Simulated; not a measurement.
Cell of BaTiO3/CaTiO3 cubic perovskite (001) superlattice Ba5Ca3Ti8O24 on BaTiO3, with like interfaces (BaTiO3 and CaTiO3 held in this type, which need not be the stable form; untilted and non-polar, as the cell's symmetry holds it, where a distortion can lie lower), relaxed at this level with a, b, angles of the cell held:

```yaml
crystal:
  lattice:
    - [4.01929, 0.00000, 0.00000]
    - [0.00000, 4.01929, 0.00000]
    - [0.00000, 0.00000, 31.50679]
  atoms:
    - { symbol: Ba, position: [0.00000, 0.00000, 0.00082] }
    - { symbol: O, position: [0.50000, 0.50000, 0.00115] }
    - { symbol: Ti, position: [0.50000, 0.50000, 0.06468] }
    - { symbol: O, position: [0.50000, 0.00000, 0.06463] }
    - { symbol: O, position: [0.00000, 0.50000, 0.06463] }
    - { symbol: Ba, position: [0.00000, 0.00000, 0.12852] }
    - { symbol: O, position: [0.50000, 0.50000, 0.12853] }
    - { symbol: Ti, position: [0.50000, 0.50000, 0.19228] }
    - { symbol: O, position: [0.50000, 0.00000, 0.19228] }
    - { symbol: O, position: [0.00000, 0.50000, 0.19228] }
    - { symbol: Ba, position: [0.00000, 0.00000, 0.25606] }
    - { symbol: O, position: [0.50000, 0.50000, 0.25606] }
    - { symbol: Ti, position: [0.50000, 0.50000, 0.31984] }
    - { symbol: O, position: [0.50000, 0.00000, 0.31984] }
    - { symbol: O, position: [0.00000, 0.50000, 0.31984] }
    - { symbol: Ba, position: [0.00000, 0.00000, 0.38360] }
    - { symbol: O, position: [0.50000, 0.50000, 0.38359] }
    - { symbol: Ti, position: [0.50000, 0.50000, 0.44744] }
    - { symbol: O, position: [0.50000, 0.00000, 0.44749] }
    - { symbol: O, position: [0.00000, 0.50000, 0.44749] }
    - { symbol: Ba, position: [0.00000, 0.00000, 0.51130] }
    - { symbol: O, position: [0.50000, 0.50000, 0.51097] }
    - { symbol: Ti, position: [0.50000, 0.50000, 0.57514] }
    - { symbol: O, position: [0.50000, 0.00000, 0.57663] }
    - { symbol: O, position: [0.00000, 0.50000, 0.57663] }
    - { symbol: Ca, position: [0.00000, 0.00000, 0.63486] }
    - { symbol: O, position: [0.50000, 0.50000, 0.63511] }
    - { symbol: Ti, position: [0.50000, 0.50000, 0.69566] }
    - { symbol: O, position: [0.50000, 0.00000, 0.69567] }
    - { symbol: O, position: [0.00000, 0.50000, 0.69567] }
    - { symbol: Ca, position: [0.00000, 0.00000, 0.75606] }
    - { symbol: O, position: [0.50000, 0.50000, 0.75606] }
    - { symbol: Ti, position: [0.50000, 0.50000, 0.81646] }
    - { symbol: O, position: [0.50000, 0.00000, 0.81645] }
    - { symbol: O, position: [0.00000, 0.50000, 0.81645] }
    - { symbol: Ca, position: [0.00000, 0.00000, 0.87726] }
    - { symbol: O, position: [0.50000, 0.50000, 0.87702] }
    - { symbol: Ti, position: [0.50000, 0.50000, 0.93698] }
    - { symbol: O, position: [0.50000, 0.00000, 0.93550] }
    - { symbol: O, position: [0.00000, 0.50000, 0.93550] }
```

All values below come from PBE (plane waves to 420 eV, PAW). Spin–orbit coupling is left out; the runs are not spin-polarised. Its k-point mesh 6×6×1, Fermi–Dirac width 0.01 eV.

Problem. Give the plane-averaged electrostatic potential energy of an electron along the normal (the smooth PAW potential), about its mean over the cell.

Solution. 
| z (Å) | V (eV) |
|---|---|
| 0.000 | -4.87 |
| 0.292 | -3.53 |
| 0.583 | 0.25 |
| 0.729 | 2.28 |
| 1.021 | 4.60 |
| 1.313 | 3.91 |
| 1.605 | -1.14 |
| 1.896 | -5.28 |
| 2.042 | -5.85 |
| 2.334 | -3.39 |
| 2.626 | 1.91 |
| 2.917 | 4.76 |
| 3.209 | 3.65 |
| 3.355 | 2.24 |
| 3.647 | -1.83 |
| 3.938 | -4.57 |
| 4.230 | -4.15 |
| 4.522 | -0.89 |
| 4.814 | 2.99 |
| 4.959 | 4.17 |
| 5.251 | 4.52 |
| 5.543 | 0.48 |
| 5.835 | -4.40 |
| 6.126 | -5.71 |
| 6.272 | -4.52 |
| 6.564 | 0.29 |
| 6.856 | 4.48 |
| 7.147 | 4.24 |
| 7.439 | 1.40 |
| 7.585 | -0.73 |
| 7.877 | -4.07 |
| 8.168 | -4.61 |
| 8.460 | -1.96 |
| 8.752 | 2.12 |
| 8.898 | 3.58 |
| 9.189 | 4.77 |
| 9.481 | 2.05 |
| 9.773 | -3.28 |
| 10.065 | -5.83 |
| 10.211 | -5.33 |
| 10.502 | -1.26 |
| 10.794 | 3.84 |
| 11.086 | 4.63 |
| 11.377 | 2.40 |
| 11.523 | 0.44 |
| 11.815 | -3.36 |
| 12.107 | -4.81 |
| 12.399 | -2.91 |
| 12.690 | 1.05 |
| 12.982 | 4.07 |
| 13.128 | 4.75 |
| 13.420 | 3.38 |
| 13.711 | -1.94 |
| 14.003 | -5.59 |
| 14.295 | -4.74 |
| 14.441 | -2.70 |
| 14.732 | 2.71 |
| 15.024 | 4.79 |
| 15.316 | 3.22 |
| 15.608 | -0.58 |
| 15.753 | -2.53 |
| 16.045 | -4.82 |
| 16.337 | -3.80 |
| 16.629 | -0.23 |
| 16.920 | 3.31 |
| 17.066 | 4.35 |
| 17.358 | 4.28 |
| 17.650 | 0.21 |
| 17.941 | -4.53 |
| 18.233 | -5.69 |
| 18.379 | -4.41 |
| 18.671 | 0.60 |
| 18.962 | 4.91 |
| 19.254 | 4.66 |
| 19.546 | 0.72 |
| 19.838 | -3.25 |
| 19.983 | -4.00 |
| 20.275 | -2.15 |
| 20.567 | 2.38 |
| 20.859 | 5.28 |
| 21.150 | 4.62 |
| 21.296 | 2.73 |
| 21.588 | -2.77 |
| 21.880 | -5.73 |
| 22.171 | -3.94 |
| 22.463 | 1.22 |
| 22.609 | 3.76 |
| 22.901 | 5.32 |
| 23.192 | 3.35 |
| 23.484 | -1.26 |
| 23.776 | -4.01 |
| 23.922 | -3.79 |
| 24.214 | -0.41 |
| 24.505 | 4.04 |
| 24.797 | 5.29 |
| 25.089 | 2.92 |
| 25.235 | 0.09 |
| 25.526 | -4.64 |
| 25.818 | -5.52 |
| 26.110 | -1.84 |
| 26.402 | 3.62 |
| 26.547 | 5.00 |
| 26.839 | 5.03 |
| 27.131 | 1.47 |
| 27.423 | -2.81 |
| 27.714 | -3.85 |
| 28.006 | -0.72 |
| 28.152 | 1.64 |
| 28.444 | 4.98 |
| 28.735 | 4.51 |
| 29.027 | -0.52 |
| 29.319 | -5.04 |
| 29.465 | -5.84 |
| 29.756 | -3.81 |
| 30.048 | 1.29 |
| 30.340 | 4.54 |
| 30.632 | 4.00 |
| 30.777 | 2.81 |
| 31.069 | -1.03 |
| 31.361 | -4.25 |
